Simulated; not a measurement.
Si vacancy in TiSi2 (Fddd) (start: the Si site; 48-site cell, 4×5×4 shifted sampling), Ti-rich (Δμ(Si) = -0.13 eV, bounded by TiSi (Pnma); only phases computed here count, gases as isolated molecules at 0 K). These are PBE, PAW (plane waves to 420 eV) values and carry that method's errors. In charge state 0 (not spin-polarised) the formation energy is 2.33 eV. The crystal has 4.70 × 10^22 Si sites per cm³.

### Question
Estimate the equilibrium concentration at 1300 K in the dilute limit, leaving out vibrational entropy and degeneracy.

### Answer
kT = 0.1120 eV; c = N exp(−E_f / kT) = 4.70 × 10^22 × exp(−20.8) ≈ 4 × 10^13 cm^-3. An error of 0.2 eV in E_f moves this by a factor of 6.
